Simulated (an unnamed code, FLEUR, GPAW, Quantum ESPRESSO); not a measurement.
# One structure in several programs: NiB2W2 (Immm, 5 atoms in the cell)

Self-consistent single point.

```yaml
crystal:
  lattice:
    - [-1.57135, 2.23844, 3.47838]
    - [1.57135, -2.23844, 3.47838]
    - [1.57135, 2.23844, -3.47838]
  atoms:
    - { symbol: Ni, position: [0.00000, 0.00000, 0.00000] }
    - { symbol: B, position: [0.70381, 0.50000, 0.20381] }
    - { symbol: B, position: [0.29619, 0.50000, 0.79619] }
    - { symbol: W, position: [0.70059, 0.20059, 0.50000] }
    - { symbol: W, position: [0.29941, 0.79941, 0.50000] }
```

All programs got the same cell, k-point mesh and kind of occupations (in the unnamed code's words: kpoints.mp_grid.grid = 8 8 8; scf.occupations.method = fermi_dirac; scf.occupations.width = 0.1 eV); potentials, basis and cutoffs are each program's usual ones.

```
code                                                                                     model  largest force (eV/Å)           cutoff
----------------  ----------------------------------------------------------------------------  --------------------  ---------------
unnamed                                                    LDA (PW92), PAW files made with PBE                 0.131          default
GPAW                             LDA (Perdew-Wang 92), GPAW PAW datasets LDA (gpaw-data 1.0.1)                 0.070           950 eV
Quantum ESPRESSO                           LDA (PZ), GBRV 1.5 ultrasoft (LDA) pseudopotentials                 0.152            50 Ry
FLEUR             LDA (Perdew-Zunger), all-electron FLAPW (FLEUR), scalar-relativistic valence                 0.171  Kmax 4.1 1/bohr
```

Size of the force on each atom (eV/Å): Sizes of forces hide their directions.

```csv
code,Ni1,B2,B3,W4,W5
unnamed code,0.000,0.056,0.056,0.131,0.131
GPAW,0.000,0.006,0.006,0.070,0.070
Quantum ESPRESSO,0.000,0.063,0.063,0.152,0.152
FLEUR,0.000,0.084,0.084,0.171,0.171
```

The spread over the programs that give each value: largest force within 0.101 eV/Å.

The starting cell comes from a database of computed structures (which also holds hypothetical and non-ambient phases and stackings), without a prior relaxation at this level. Its lattice was rescaled by a random factor within 2.5 % of one. On the unnamed code's run: Spin-orbit coupling is off. Spin polarisation is off. In the base run, with a pressure of about 7 GPa the cell is away from its equilibrium volume at this level.

### Question
Why do the programs differ, and what cannot be compared?

### Answer
Differences of this kind can come from the potentials, where these differ, and from what each basis and cutoff leave unconverged. The valence holds different numbers of electrons (unnamed code 52, GPAW 50, Quantum ESPRESSO 52, FLEUR 50). The zero of total energies and Fermi levels follows the potentials and each program's conventions, so they are not compared here. FLEUR treats all electrons, but the usual bases taken here (sphere radii, linearisation, local orbitals, empty states) were not tested for convergence, so the values are no reference for the others. The same LDA comes in different parametrisations, which differ slightly.

Left out of this page: ABINIT (stopped by limits of time or memory); Elk (not drawn, or without a comparable value); SIESTA (unsound by tests on forces, stress, charge or solver warnings).

Keys are those of the unnamed code.
